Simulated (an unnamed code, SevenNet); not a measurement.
For L1₀ (CuAu-type) CuAu, the machine-learned potential SevenNet-l3i5 (trained on PBE and PBE+U data) gives:

* **lattice parameter a**: 2.869 Å
* **lattice parameter c**: 3.646 Å
* **enthalpy of formation**: -0.046 eV/atom

What does HSE06 (unnamed code, plane waves, PAW) give for the same quantities?


- lattice constant a: 2.896 Å (rises by 0.9 %)
- lattice parameter c: 3.533 Å (shrinks by 3.1 %)
- formation enthalpy: -0.094 eV/atom (moves by -0.048 eV/atom)

For comparison: lattice constant a 2.8 Å (measured, temperature not stated, no zero-point or thermal correction; as tabulated in Nepal et al. (2019), arXiv:1905.09348); lattice parameter c 3.67 Å (measured, temperature not stated, no zero-point or thermal correction; as tabulated in Mehl et al. (2016), arXiv:1607.02532); formation enthalpy -0.093 eV/atom (measured, 320 K, no zero-point or thermal correction; as tabulated in Nepal et al. (2019), arXiv:1905.09348).

Changes are worked out from the printed values.

Unless a cell is named, each level is at its own relaxed cell (SevenNet-l3i5 15.01, HSE06 14.81 Å³/atom).

Levels without +SOC leave out spin–orbit coupling, which shifts energies and cells of such heavy elements.

Caveats: hybrids on metals are sensitive to the k mesh and can open a false gap (HSE06). The unnamed code's density-functional and Hartree–Fock values are scalar-relativistic unless marked +SOC, with PAW data made under PBE.
